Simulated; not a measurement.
Effect of biaxial strain +1.24 %, plane normal [001], relaxed out of plane on PbTiO3

Start from PbTiO3 in the cubic perovskite structure (space group Pm-3m, No. 221; a = 3.935 Å). Axes: x, y, z lie along the cube axes.

The change: tensile biaxial strain of 1.24 % in the plane normal to [001], as in epitaxy on a mismatched substrate; the out-of-plane cell vector and the atoms relax.

The values are results of r2SCAN (PAW, spin-orbit coupling left out), not measurements. k-mesh 8×8×8 (Γ-centred); smearing 0.05 eV (Fermi–Dirac).

```csv
quantity,base,changed,shift
volume per atom,12.19 Å³,12.37 Å³,+0.18 Å³
energy relative to the base (free energy F),0 meV/atom,+3.9 meV/atom,+3.9 meV/atom
"pressure (mean of the normal stresses, compression positive)",0.00 GPa,-2.68 GPa,-2.68 GPa
band gap,1.92 eV,1.84 eV,-0.08 eV
gap character,–,"indirect, Z → Γ",–
hole mass,"0.24 mₑ along k, 0.76 mₑ across (at X)","0.24 mₑ along k, 0.71 mₑ across (at X)",–
out-of-plane strain,–,-0.96 %,–
ratio −ε⊥/ε∥,–,0.77,–
mean in-plane stress (compression positive),–,-4.0 GPa,–
```

With Pb present, leaving out spin-orbit coupling can change the band edges. Effective masses come from finite differences of ±0.01 Å⁻¹. Along k means along the line from Γ to the band edge. Whether these cells are dynamically stable was not tested. The final runs are not spin-polarised. Many cubic perovskites are stable only at high temperature; tilts and polar distortions were not tested. This is not the structure that PbTiO3 has at room temperature and ambient pressure. Labels are those of the standard path for the cell's own space group.
